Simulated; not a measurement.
Consider Bi2Te3 in the Bi2Te3 type structure (space group R-3m, No. 166; a = 4.316 Å, c = 29.622 Å (hexagonal axes)).

Structures relaxed with PBEsol-D3(BJ), PAW, 420 eV (without spin-orbit coupling), earlier PAW set.

Base:

Simulated powder pattern, Cu Kα1, λ = 1.54056 Å (kinematic, ideal powder, no thermal factors, no anomalous dispersion; the 8 strongest lines at most, above 2 %, up to 2θ = 90°):

| 2θ (°) | I/Imax (%) | hkl |
|---|---|---|
| 28.21 | 100 | (015) |
| 38.76 | 41 | (1 0 10) |
| 41.83 | 36 | (110) |
| 51.22 | 19 | (205) |
| 58.33 | 13 | (0 2 10) |
| 63.84 | 18 | (1 1 15) |
| 68.19 | 17 | (125) |
| 74.33 | 12 | (2 1 10) |

Now apply this change: B replaces 75.0 % of the Bi, ordered in a cell of 10 atoms (starting symmetry Pm) and fully relaxed.

Starting cell:

```xyz
10
Lattice="-1.9057 3.3008 0.0000 -5.7172 -3.3008 0.0000 1.9057 1.1003 8.7205" Properties=species:S:1:pos:R:3 pbc="T T T"
B     -3.8115     2.2006     1.7630
B     -5.7172    -1.1003     1.7630
Bi    -3.8115     2.2006     6.9575
B      0.0000     2.2006     6.9575
Te     0.0000     0.0000     0.0000
Te    -3.8115     0.0000     0.0000
Te     0.0000     0.0000     5.4261
Te    -3.8115     0.0000     5.4261
Te    -5.7172     1.1003     3.2945
Te    -1.9057     1.1003     3.2945
```

After the change:

Simulated powder pattern, Cu Kα1, λ = 1.54056 Å (kinematic, ideal powder, no thermal factors, no anomalous dispersion; the 8 strongest lines at most, above 2 %, up to 2θ = 90°):

```csv
2θ (°),d (Å),I/Imax (%),hkl
8.10,10.911,64,(001)
29.38,3.037,65,(201)
31.31,2.855,59,(012)
31.66,2.824,68,(2 0 -2)
32.81,2.728,100,(004)
33.05,2.708,52,(202)
34.03,2.632,84,(1 1 -2)
36.43,2.464,49,(013)
```

The indices refer to each structure's own conventional cell; one index is shown for lines that coincide. The space group is now Pm (No. 6).

These are small ordered cells, not random alloys; other orderings at the same x differ. Whether these cells are dynamically stable was not tested. All final runs are without spin polarisation. Under x(B) = 0.75, 10 atoms, Pm the cell changed shape so far that it is another structure. The D3 term's C6 switches between coordination references near this geometry, which can add small steps to energies.
